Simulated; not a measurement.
For Ti₅Si₃ (P6₃/mcm, No. 193), PBE (plane waves, PAW) gives:

| Property | Value |
|---|---|
| equilibrium lattice constant a | 7.470 Å |
| lattice parameter c | 5.131 Å |

**Question.** What does r²SCAN+rVV10 (plane waves, PAW) give for the same quantities?

**Answer.** 
- lattice constant a: 7.433 Å (drops by 0.5 %)
- lattice parameter c: 5.097 Å (decreases by 0.7 %)

Changes are worked out from the printed values.

Unless a cell is named, each level is at its own relaxed cell (PBE 15.50, r²SCAN+rVV10 15.24 Å³/atom).

The program's density-functional and Hartree–Fock values are scalar-relativistic unless marked +SOC, with PAW data made under PBE.
